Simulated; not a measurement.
## Worked sum: energy of one form of Ti over another

This concerns the energy of one form of Ti over another. The value is E(A) − E(B), in meV per atom.

A: Ti (P6/mmm), 3 atoms in the cell; this is the ω phase, which titanium forms under pressure, here relaxed at zero pressure; spin state with PBE: run without spin.
```
Ti
1.0
    0.00000     0.00000     2.83147
    4.58197     0.00000     0.00000
   -2.29098     3.96810     0.00000
Ti
3
Cartesian
  0.00000   0.00000   0.00000
  0.00000   2.64540   1.41574
  2.29098   1.32270   1.41574
```

B: Ti (hcp, P6₃/mmc), 2 atoms in the cell; spin state with PBE: run without spin. Conventional cell: a = b = 2.9389 Å, c = 4.6553 Å, α = β = 90.00°, γ = 120.00°.

The program with PAW potentials; structures come from PBE relaxations, nuclei static, no net charge. The program runs with its PAW set soft_1. A dispersion term (D3(BJ), or D4 for r2SCAN) was computed beside these levels and is taken off wherever the name lacks it.

Total energies of the cells in eV, at zero smearing width. They compare only within one column; the weights balance every element.

```csv
cell,atoms,weight,PBE
A: Ti (P6/mmm),3,+1,-7499.01822
B: Ti (hcp),2,−3/2,-4999.33461
```

PBE: (-7499.01822) − 3/2 × (-4999.33461) = -0.016 eV; dividing by 3 atoms gives -5 meV/atom.

What follows from the PBE value: Against the thermal energy at 300 K, k_BT = 25.9 meV, the difference of 5.4 meV per atom is 0.21 k_BT. To turn the order at 1000 K, where k_BT = 86.2 meV, the higher one would need 0.063 k_B per atom more entropy.
